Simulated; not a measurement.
Model glasses of amorphous SiO2, 74 to 79 atoms (Si24O48 before any change). Each row is one cell at a composition chosen by hand, melted whole on the CHGNet potential with the anions pushed apart under 1.9 Å, quenched within some picoseconds, far faster than a real film, and relaxed with PBE, scalar-relativistic without spin-orbit coupling (plane waves to 420 eV, PAW). Each is the lower in DFT energy of 2 quenches. Cycles of charging and discharging were tried on the cells ahead of these points, and a cell that came back lower was taken. The column on the box says what of it was relaxed with the atoms; held means as the quench left it. Cells that kept moments or hold spare charge are left out. So are cells far out in the fitted variable, so that no row sets the line alone.

At the relaxed places, the spacing of the highest filled and the lowest empty level was computed at the zone centre with PBE and with r2SCAN, without spin polarisation, or with spin where the moments then died out. A level counts as spread where PBE shares it among more than a fifth of the atoms; else the element of the atom with the largest weight is named. Formal charges balance in every cell (each cation at its usual highest valence, Cu and Ag at +1, Sb at +3, H at +1, O at −2, N at −3, F and Cl at −1). r2SCAN ran with plane waves to 500 eV. Where a level is localised, the spacing isn't the band gap.

```
cell             change               box  highest filled on  lowest empty on  spacing, PBE (eV)  spacing, r2SCAN (eV)
----------  -----------  ----------------  -----------------  ---------------  -----------------  --------------------
Si24O49K2    +2 K, +1 O             shape                  O           spread               2.22                  2.78
Si24O49Na2  +2 Na, +1 O             shape                  O           spread               2.98                  3.55
Si24O51Sb2  +3 O, +2 Sb              held                 Sb               Si               3.56                  3.97
Si24O50Zr   +2 O, +1 Zr  volume and shape                  O           spread               4.00              withheld
Si24O51Sc2  +3 O, +2 Sc  volume and shape                  O               Sc               4.33                  4.93
Si24O53Ta2  +5 O, +2 Ta              held                  O               Ta               4.49                  4.93
Si24O49Be   +1 Be, +1 O             shape                  O           spread               5.06                  5.72
```

Problem. Fit a straight line of the last column on the one before it through the 6 full rows, and predict the withheld value for Si24O50Zr.

Solution. Means: x = 3.773, y = 4.313. Slope = Σ(Δx Δy) / Σ(Δx²) = 5.6557 / 5.5667 = 1.016; intercept = 4.313 − (1.016) × 3.773 = 0.480 eV; r.m.s. residual 0.086 eV. Prediction: 0.480 + (1.016) × 4.00 = 4.54 eV. The run gave 4.63 eV, a miss of 0.09 eV, within twice the residual.

In Si24O49K2, Si24O49Na2 the spacing lies under 0.8 of the table's widest and a localised level on an atom of the host, not next to a guest, bounds it: there a defect of the quenched network is a likely cause.
